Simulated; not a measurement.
```yaml
crystal:
  lattice:
    - [0.00000, 5.77599, 5.77599]
    - [5.76289, -0.02008, 5.79607]
    - [5.76289, 5.79607, -0.02008]
  atoms:
    - { symbol: Ge, position: [0.01396, 0.99253, 0.99253] }
    - { symbol: Ge, position: [0.00386, 0.98864, 0.50364] }
    - { symbol: Ge, position: [0.00386, 0.50364, 0.98864] }
    - { symbol: Al, position: [0.99889, 0.50349, 0.50349] }
    - { symbol: Ge, position: [0.50099, 0.99253, 0.99253] }
    - { symbol: Ge, position: [0.49305, 0.00210, 0.51179] }
    - { symbol: Ge, position: [0.49305, 0.51179, 0.00210] }
    - { symbol: Al, position: [0.49414, 0.50349, 0.50349] }
    - { symbol: Ge, position: [0.12177, 0.12823, 0.12823] }
    - { symbol: Ge, position: [0.11584, 0.13223, 0.61986] }
    - { symbol: Ge, position: [0.11584, 0.61986, 0.13223] }
    - { symbol: Ge, position: [0.12793, 0.62207, 0.62207] }
    - { symbol: As, position: [0.62717, 0.12283, 0.12283] }
    - { symbol: Ge, position: [0.63206, 0.13223, 0.61986] }
    - { symbol: Ge, position: [0.63206, 0.61986, 0.13223] }
    - { symbol: As, position: [0.62552, 0.62448, 0.62448] }
```

The mixing enthalpy is taken against the end members in the zinc blende type, relaxed in the same cell and mesh.

Values marked by level come from PBE (plane waves to 420 eV, PAW); HSE06 (plane waves to 420 eV, PAW). Geometries and values that name no level are of the first. No spin–orbit coupling; PBE gaps are too small against experiment. Its k-point mesh 4×4×4, Fermi–Dirac width 0.01 eV. HSE06 ran on meshes of its own (3×3×3); its edges and gaps are taken over the mesh and over extra points off it, mostly where PBE has its edges.

Q: Give the composition and order of this alloy cell, and its volume, bond lengths, mixing enthalpy and gap.

A: A 16-atom cell of (Al,Ge)(As,Ge) started in the zinc blende structure, site fractions Al 0.250, Ge 0.750, As 0.250, Ge 0.750, short-range order -0.11 among the nearest mixed sites of the first mixed sublattice (0 is random, a negative value favours unlike neighbours), space group Imm2 at the end, an ordered arrangement that its symmetry holds.
* **volume per atom**: 24.20 Å³
* **Ge–Ge bonds (within 1.22 times the sum of covalent radii)**: 2.500 Å on average, from 2.454 to 2.530 (18)
* **As–Ge bonds (within 1.22 times the sum of covalent radii)**: 2.571 Å on average, from 2.529 to 2.604 (6)
* **Al–Ge bonds (within 1.22 times the sum of covalent radii)**: 2.472 Å on average, from 2.441 to 2.487 (6)
* **Al–As bonds (within 1.22 times the sum of covalent radii)**: 2.489 Å on average, from 2.489 to 2.489 (2)
* **mixing enthalpy per site of the first mixed sublattice**: 229 meV
* **departure of the mean lattice parameter from Vegard's line**: +0.6 %
* **PBE gap over the mesh and listed points off it**: closed or nearly so
* **HSE06 gap (3×3×3 mesh)**: 0.09 eV
